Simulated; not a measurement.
Consider the following.

```
CELL_PARAMETERS angstrom
      4.61393    -2.66386    -5.04779
      3.07595     5.32771     0.00000
      1.53798    -2.66386     5.04779
ATOMIC_POSITIONS crystal
  Si 0.11629 0.27459 0.11162
  Si 0.76249 0.51898 0.82551
  Si 0.44012 0.61352 0.43869
  Si 0.11960 0.77508 0.11476
  Si 0.77960 0.95676 0.77746
  Si 0.45763 0.11402 0.45005
  Si 0.71201 0.32635 0.16172
  Si 0.37972 0.47409 0.88198
  Si 0.03206 0.59961 0.55137
  Si 0.72671 0.82238 0.23642
  Si 0.39715 0.96542 0.89635
  Si 0.10172 0.10643 0.55997
  W  0.82133 0.25500 0.52650
  C  0.55942 0.56822 0.17841
  C  0.22796 0.70997 0.85228
  C  0.90666 0.87828 0.53506
  C  0.58166 0.06364 0.20032
  C  0.25510 0.20721 0.87487
  C  0.85683 0.26285 0.93608
  C  0.51168 0.41969 0.63836
  C  0.17595 0.57071 0.30653
  C  0.85746 0.79294 0.00660
  C  0.51694 0.90709 0.64089
  C  0.20309 0.06758 0.29981
```

Spin-polarised, with starting moments of sign Si0 Si+ Si0 Si0 Si0 Si0 Si+ Si0 Si+ Si0 Si0 Si+ W+ C0 C0 C0 C0 C0 C0 C0 C0 C0 C0 C0.

Level of theory: plane-wave PAW DFT at the PBEsol level (unnamed code 420 eV), scalar-relativistic without spin-orbit coupling, earlier PAW set. Γ-centred 4×4×5 mesh, Fermi–Dirac width 0.01 eV.

Problem. Predict the gap of the supercell and pressure.

Solution. 
```json
{
 "gap_of_the_supercell": "0.19 eV",
 "pressure": "10.8 GPa"
}
```

Other magnetic orders, which the real material may have, were not ruled out. In so small a cell the defect repeats every few ångströms: this is an ordered compound, not a dilute defect. The atoms were relaxed without any symmetry to hold them (P1), in a cell held fixed at the lattice of relaxed SiC, hence the pressure. Spin-orbit coupling, missing from the scalar runs, can matter with W. Seeded moments were not kept for W on a C site. The cell was made from SiC in the wurtzite structure (space group P6_3mc, No. 186) by this change: W on a C site. The defect cell is spin-polarised and ends with 0.0 μB.
